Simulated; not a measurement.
A thin film of BAs in the zinc blende structure is deposited stress-free at 575 K on a thick substrate of zinc blende InP and cooled to 300 K. Take the in-plane direction as the cubic or basal-plane axis of each crystal, and these free lattice constants from the quasi-harmonic free energy on LDA density-functional theory (plane waves, PAW).

```json
[
 {"crystal": "BAs", "a at 300 K (Å)": "4.74661", "a at 575 K (Å)": "4.75331"},
 {"crystal": "InP", "a at 300 K (Å)": "5.83790", "a at 575 K (Å)": "5.84614"}
]
```

 Spin-orbit coupling is not included.

### Question
What in-plane thermal strain does the film carry at 300 K, and is it tensile, compressive or neither?

### Answer
With logarithmic strains ln(a_hot/a_300): left free, the film would shrink by 0.141 % and the substrate by 0.141 %. The film is held to the substrate, so its strain is 0.000 %: neither tensile nor compressive, as both crystals shrink alike to the digits given. Plastic relief and phase changes are ignored.

The program is a quantum-chemistry and plane-wave code.
